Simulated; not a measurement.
# Short convergence ladders for a (001) slab of MoSe2 (cut from a parent of space group no. 187; 3 atoms in the cell)

```
CELL_PARAMETERS angstrom
      3.33032     0.00000     0.00000
     -1.66516     2.88414     0.00000
      0.00000     0.00000    17.31739
ATOMIC_POSITIONS crystal
  Mo 0.00000 0.00000 0.50000
  Se 0.33333 0.66667 0.59578
  Se 0.33333 0.66667 0.40422
```

Base method: PBEsol, default PAW files made with PBE (plane waves).

Base settings: basis.ecutwfc = 420 eV; kpoints.mp_grid.grid = 8 8 1; hamiltonian.xc = pbesol; hamiltonian.pseudopotentials = {kind: paw} (the program's default PAW files); scf.occupations.method = fermi_dirac; scf.occupations.width = 0.02 eV.

The count of work is k-points × plane waves × bands × iterations; it is no time. 

**The vacuum**

The mesh stays at the base's, so the ladder's end is converged at best in this setting alone.

Only quantities that move along the ladder and can be compared are tabulated.

```tsv
vacuum between outermost atoms (Å)	free energy less the last step's (meV/atom)	largest difference of a force vector from the last step's (eV/Å)	count of work / last
3.0	292.99	0.791	0.22
4.0	64.81	0.025	0.25
5.0	17.73	0.005	0.28
6.0	4.63	0.001	0.32
7.0	1.16	0.000	0.31
8.0	0.28	0.000	0.34
10.0	0.01	0.000	0.40
12.0	-0.01	0.000	0.46
14.0	0.00	0.000	0.52
17.0	0.00	0.000	0.61
20.0	0.00	0.000	0.70
25.0	0.00	0.000	0.86
30.0	0.00	0.000	1.0
```

Smallest vacuum between outermost atoms (Å) that holds the forces within 0.01 eV/Å of the last step, with all finer ones: 5.0, at 0.28 of the last step's count of work; the step before is off by 0.025 eV/Å.

Smallest vacuum between outermost atoms (Å) that holds the free energy within 5 meV/atom of the last step, with all finer ones: 6.0, at 0.32 of the last step's count of work; the step before is off by 18 meV/atom.

**The k-point mesh**

Only quantities that move along the ladder and can be compared are tabulated.

```tsv
kpoints.mp_grid.grid	free energy less the last step's (meV/atom)	largest difference of a force vector from the last step's (eV/Å)	count of work / last
2 2 1	274.60	0.352	0.048
3 3 1	-22.37	0.170	0.062
4 4 1	-18.56	0.016	0.083
5 5 1	0.55	0.002	0.10
6 6 1	0.45	0.004	0.15
7 7 1	0.05	0.000	0.17
8 8 1	0.10	0.000	0.21
10 10 1	-0.01	0.000	0.29
11 11 1	0.00	0.000	0.33
13 13 1	0.00	0.000	0.44
16 16 1	0.00	0.000	0.62
18 18 1	0.00	0.000	0.77
21 21 1	0.00	0.000	1.0
```

Coarsest kpoints.mp_grid.grid that holds the forces within 0.01 eV/Å of the last step, with all finer ones: 5 5 1, at 0.10 of the last step's count of work; the step before is off by 0.016 eV/Å.

Coarsest kpoints.mp_grid.grid that holds the free energy within 2 meV/atom of the last step, with all finer ones: 5 5 1, at 0.10 of the last step's count of work; the step before is off by 19 meV/atom.

**The plane-wave cutoff**

The mesh stays at the base's, so the ladder's end is converged at best in this setting alone.

Only quantities that move along the ladder and can be compared are tabulated.

```tsv
basis.ecutwfc	free energy less the last step's (meV/atom)	largest difference of a force vector from the last step's (eV/Å)	count of work / last
210 eV	2196.97	0.005	0.14
250 eV	447.78	0.044	0.19
295 eV	52.05	0.009	0.21
355 eV	2.28	0.004	0.27
420 eV	0.83	0.001	0.36
505 eV	0.27	0.001	0.46
630 eV	0.07	0.000	0.65
840 eV	0.00	0.000	1.0
```

Coarsest basis.ecutwfc that holds the forces within 0.02 eV/Å of the last step, with all finer ones: 295 eV, at 0.21 of the last step's count of work; the step before is off by 0.044 eV/Å.

Coarsest basis.ecutwfc that holds the free energy within 5 meV/atom of the last step, with all finer ones: 355 eV, at 0.27 of the last step's count of work; the step before is off by 52 meV/atom.

On the base run: the starting cell comes from a database of computed structures (which also holds hypothetical and non-ambient phases and stackings), without a prior relaxation at this level. The slab is cut from that crystal, and its faces are unrelaxed. Its lattice was rescaled by up to half a per cent. Spin polarisation is off.

Left out of this page: 1 run of the series outside the window shown, repeating another row's setting, or not comparable.

Keys are those of the program.
